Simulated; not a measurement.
**Ni2Si (1 0 0) on Si0.75Ge0.25, ordered (1 1 1) (film strained to the substrate, faces as cut)**

A periodic stack without vacuum, Ni2Si (1 0 0) on Si0.75Ge0.25, ordered (1 1 1) (film strained to the substrate, faces as cut): substrate slab Ge5Si15, film Si8Ni16, surface cells [[1, 0], [0, 1]] and [[1, 0], [-1, 1]], film strained by -4.2 and +4.8 %, faces Si/GeSi and NiSi/NiSi as cut (like faces can put a slab off its formula).

The start was prepared with a machine-learned potential, and the result is one local minimum, with the in-plane cell held and forces under 0.04 eV/Å; the film can end far from its bulk form.

All values below come from PBE (plane waves to 420 eV, PAW). Scalar-relativistic, without spin–orbit coupling; the runs are not spin-polarised; PBE gaps are too small against experiment. Its k-point mesh 8×4×1, Fermi–Dirac width 0.05 eV.

```
Property                                                                                                                 Result
--------------------------------------------------------------------------------  ---------------------------------------------
interface area                                                                                                          26.5 Å²
period                                                                                                                  25.99 Å
gaps between the outermost planes at the two interfaces                                                         1.29 and 1.16 Å
Ni–Si contacts across the interfaces within 1.22 times the sum of covalent radii                                 6, mean 2.36 Å
Ge–Ni contacts across the interfaces within 1.22 times the sum of covalent radii                                 4, mean 2.54 Å
Si–Si contacts across the interfaces within 1.22 times the sum of covalent radii                                 3, mean 2.58 Å
estimate of the barrier                                                           withheld, since the two interfaces are unlike
```

```yaml
crystal:
  lattice:
    - [3.90923, 0.00029, 0.17291]
    - [-3.91204, 6.77615, -0.15291]
    - [0.57827, 0.61922, 26.04634]
  atoms:
    - { symbol: Ge, position: [0.18263, 0.01052, 0.05073] }
    - { symbol: Ge, position: [0.44624, 0.31989, 0.17711] }
    - { symbol: Ge, position: [0.71155, 0.64386, 0.29960] }
    - { symbol: Ge, position: [0.97705, 0.96414, 0.42319] }
    - { symbol: Ge, position: [0.24569, 0.28428, 0.54912] }
    - { symbol: Si, position: [0.18612, 0.49398, 0.05740] }
    - { symbol: Si, position: [0.89096, 0.66988, 0.01941] }
    - { symbol: Si, position: [0.86776, 0.18231, 0.01647] }
    - { symbol: Si, position: [0.44353, 0.82657, 0.17687] }
    - { symbol: Si, position: [0.11707, 0.98757, 0.14509] }
    - { symbol: Si, position: [0.13849, 0.49831, 0.14810] }
    - { symbol: Si, position: [0.71333, 0.14431, 0.30030] }
    - { symbol: Si, position: [0.39165, 0.30873, 0.27008] }
    - { symbol: Si, position: [0.40015, 0.81923, 0.26840] }
    - { symbol: Si, position: [0.97743, 0.46291, 0.42229] }
    - { symbol: Si, position: [0.65794, 0.63077, 0.39278] }
    - { symbol: Si, position: [0.66324, 0.13594, 0.39159] }
    - { symbol: Si, position: [0.24649, 0.79263, 0.54953] }
    - { symbol: Si, position: [0.92264, 0.95288, 0.51557] }
    - { symbol: Si, position: [0.95509, 0.47763, 0.51309] }
    - { symbol: Si, position: [0.48537, 0.05388, 0.61752] }
    - { symbol: Si, position: [0.76265, 0.87314, 0.67870] }
    - { symbol: Si, position: [0.40292, 0.55888, 0.77745] }
    - { symbol: Si, position: [0.75750, 0.37201, 0.69016] }
    - { symbol: Ni, position: [0.13972, 0.73161, 0.63832] }
    - { symbol: Ni, position: [0.11714, 0.19785, 0.64479] }
    - { symbol: Ni, position: [0.11040, 0.25245, 0.74183] }
    - { symbol: Ni, position: [0.03639, 0.67316, 0.73460] }
    - { symbol: Ni, position: [0.82402, 0.38421, 0.59910] }
    - { symbol: Ni, position: [0.43266, 0.54334, 0.67964] }
    - { symbol: Ni, position: [0.73780, 0.89180, 0.76989] }
    - { symbol: Ni, position: [0.40633, 0.03084, 0.70661] }
    - { symbol: Si, position: [0.39085, 0.05496, 0.79509] }
    - { symbol: Si, position: [0.65531, 0.85450, 0.88291] }
    - { symbol: Si, position: [0.32815, 0.52421, 0.95725] }
    - { symbol: Si, position: [0.64332, 0.35406, 0.89109] }
    - { symbol: Ni, position: [0.05143, 0.74046, 0.83108] }
    - { symbol: Ni, position: [0.98254, 0.16496, 0.83660] }
    - { symbol: Ni, position: [0.98669, 0.21441, 0.93053] }
    - { symbol: Ni, position: [0.99013, 0.66923, 0.93024] }
    - { symbol: Ni, position: [0.72118, 0.38873, 0.80109] }
    - { symbol: Ni, position: [0.31599, 0.51806, 0.86650] }
    - { symbol: Ni, position: [0.69884, 0.87270, 0.97181] }
    - { symbol: Ni, position: [0.31855, 0.02334, 0.89089] }
```
